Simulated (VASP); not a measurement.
## NaCl: energy against strain

NaCl (rock salt, Fm-3m, 22.893 Å³/atom and stress up to 0.13 GPa in the relaxed cell, cube axes along x, y and z) under an equal strain ε along x and y, with z held. PBE in VASP (plane waves, PAW), 480 eV, 10×10×10 Γ-centred mesh, Gaussian smearing 0.05 eV; ions are relaxed, or left where forces stay under 0.02 eV/Å, within the symmetry of each cell.

Here s stands for strain and y for E less E0.

```csv
strain (%),E less E0 (meV/atom)
-3.00,?
-1.50,3.11
-1.00,1.58
-0.50,0.56
0.00,0.00
0.50,-0.11
1.00,0.18
1.50,0.87
```

Fit y against s with a parabola, and predict the withheld value at s = -3.00.

Least squares gives y = 0.001 - 0.7279·s + 0.8833·s². Residuals (row less fit): 0.030, -0.032, -0.026, -0.001, 0.032, 0.024, -0.027; standard error 0.035 (degrees of freedom: 4). Twice the quadratic coefficient over the volume, 2 × 0.8833 meV × 10⁴ × 0.1602 / 22.893 Å³, is the elastic constants 2(C11 + C12) = 124 ± 2 GPa (± standard error of the fit, which holds the terms cut off). The linear term is no property of NaCl: at its true energy minimum the slope would be zero. It shows that the relaxed cell is slightly too small for this cutoff, as can happen because the set of plane waves changes with the cell. At the withheld row, y = 0.001 - 0.7279 × (-3.0) + 0.8833 × (-3.0)² = 10.134 meV/atom. The calculation gives 10.98 meV/atom, 0.846 meV/atom above the prediction (7.6 % of the range of y, the withheld value included). The row lies outside the fitted rows, so this is an extrapolation. From the scatter of the fitted rows alone, a prediction at this place has a standard error of 0.134 meV/atom, so the miss is 6.3 times that.

A polynomial of degree 3 through the 12 other runs of the series gives 10.95 there, so most of the miss is curvature that the fit leaves out. Rows are the converged runs of the series near zero and its far end, less any whose ions stayed unrelaxed beside relaxed ones; series whose fitted rows scatter by over a few per cent of the range, as at a crossing or softening among them, aren't shown in this form. Most that stay on the fit to the last digits aren't either.
